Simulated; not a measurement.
What Zr → Be does to ZrSe2

Base system: ZrSe2 in the CdI2 type structure (space group P-3m1, No. 164; a = 3.662 Å, c = 5.841 Å; layered, stacked along the Cartesian z axis).

One thing is altered: every Zr is replaced by Be; the structure is relaxed again.

Level of theory: PBEsol-D3(BJ), PAW, 420 eV (no spin-orbit coupling), earlier PAW set. Γ-centred 15×15×10 mesh, Fermi–Dirac width 0.05 eV, for the changed cell.

The lattice parameter a decreases by 0.168 Å, from 3.662 Å to 3.494 Å and the c/a ratio shrinks by 0.2976 to 1.298. The shortest interatomic distance drops by 0.299 Å (2.655 Å → 2.356 Å) and the band gap stays zero.

Cost of the whole job for the changed cell (relaxation, final SCF and bands): roughly 110 core-seconds.

Whether these cells are dynamically stable was not tested. As relaxed here, BeSe2 is a hypothetical phase, not in the database extracts checked. The final runs are not spin-polarised. BeSe2 changed shape or symmetry markedly on relaxing and may have left the parent's structure type. Measured ZrSe2 is a semiconductor: the zero gap found here is a miss of this calculation, whose relaxed cell is also smaller than the measured one.
